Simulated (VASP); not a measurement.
**BN: energy against strain**

BN (zinc blende, F-43m, 5.896 Å³/atom and stress up to 0.06 GPa in the relaxed cell, cube axes along x, y and z) under a strain ε along a cube axis (axis z), the other axes held. r2SCAN in VASP (plane waves, PAW), 600 eV, 14×14×14 Γ-centred mesh, Gaussian smearing 0.05 eV; ions are relaxed, or left where forces stay under 0.02 eV/Å, within the symmetry of each cell.

Here s stands for strain and y for E less E0.

```csv
strain (%),E less E0 (meV/atom)
-1.50,3.64
-1.00,1.66
-0.50,0.44
0.00,0.00
0.50,0.30
1.00,1.36
1.50,3.16
3.00,?
```

Task: Fit y against s with a parabola, and predict the withheld value at s = 3.00.

Result: Least squares gives y = -0.005 - 0.1557·s + 1.5133·s². Residuals (row less fit): 0.007, -0.004, -0.011, 0.005, 0.005, 0.007, -0.006; standard error 0.009 (degrees of freedom: 4). The linear term is larger than the small stress of the relaxed cell would give, mainly because at a fixed cutoff the set of plane waves changes with the cell (Pulay stress). Twice the quadratic coefficient over the volume, 2 × 1.5133 meV × 10⁴ × 0.1602 / 5.896 Å³, is the elastic constant C11 = 822 ± 2 GPa (± standard error of the fit, which holds the terms cut off). At the withheld row, y = -0.005 - 0.1557 × 3.0 + 1.5133 × 3.0² = 13.148 meV/atom. The calculation gives 12.89 meV/atom, 0.258 meV/atom below the prediction (2.0 % of the range of y with the withheld row counted in). The row lies outside the fitted rows, so this is an extrapolation. From the scatter of the fitted rows alone, a prediction at this place has a standard error of 0.034 meV/atom, so the miss is 7.6 times that.

A polynomial of degree 3 through the 12 other runs of the series gives 12.89 there, so most of the miss is curvature that the fit leaves out. Rows are the converged runs of the series near zero and its far end; series whose fitted rows scatter by over a few per cent of the range, as at a crossing or softening among them, aren't shown in this form, nor equations of state whose B0' disagrees with the runs' pressures. Most that stay on the fit to the last digits aren't either.
